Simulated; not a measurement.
SnO2, pressure series

Consider SnO$_{2}$ in the rutile structure (space group P4_2/mnm, No. 136; a = 4.769 Å, c = 3.212 Å).

Cell and atoms are relaxed at each pressure.

Computed with PBEsol (PAW; 420 eV plane waves; no SOC).

Notes on the quantities. enthalpy: H = E + PV relative to the base's energy.

| variant | hole mass | shortest interatomic distance | band gap | enthalpy |
|---|---|---|---|---|
| base | 1.7 mₑ along c, 1.3 mₑ across (at Γ) | 2.066 Å | 0.92 eV | – |
| pressure −2 GPa | – | 2.076 Å | ___ | -0.15 eV/atom |
| pressure −1 GPa | ___ | 2.071 Å | 0.86 eV | -0.08 eV/atom |
| pressure 2.1 GPa | 1.7 mₑ along c, 1.3 mₑ across (at Γ) | 2.055 Å | 1.03 eV | +0.16 eV/atom |
| pressure 4.5 GPa | 1.7 mₑ along c, 1.2 mₑ across (at Γ) | 2.044 Å | 1.15 eV | +0.34 eV/atom |
| pressure 9 GPa | 1.6 mₑ along c, 1.2 mₑ across (at Γ) | 2.026 Å | 1.37 eV | +0.67 eV/atom |
| pressure 15 GPa | 1.7 mₑ along c, 0.74 mₑ across (at Γ) | 2.004 Å | 1.65 eV | +1.10 eV/atom |
| pressure 22.5 GPa | 1.1 mₑ along c, 0.90 mₑ across (at Γ) | 1.982 Å | 1.97 eV | +1.63 eV/atom |
| pressure 30 GPa | 1.4 mₑ along c, 1.2 mₑ across (at Γ) | 1.962 Å | 2.27 eV | +2.14 eV/atom |

**Question.** Complete the table.

**Answer.** 
- pressure −2 GPa, band gap: 0.81 eV
- pressure −1 GPa, hole mass: 1.8 mₑ along c, 1.3 mₑ across (at Γ)

Load acts through the strain it causes; cell and atoms are relaxed under it. Masses are band curvatures over ±0.01 Å⁻¹ around the edge. Whether these cells are dynamically stable was not tested. No other phases were tried under pressure.
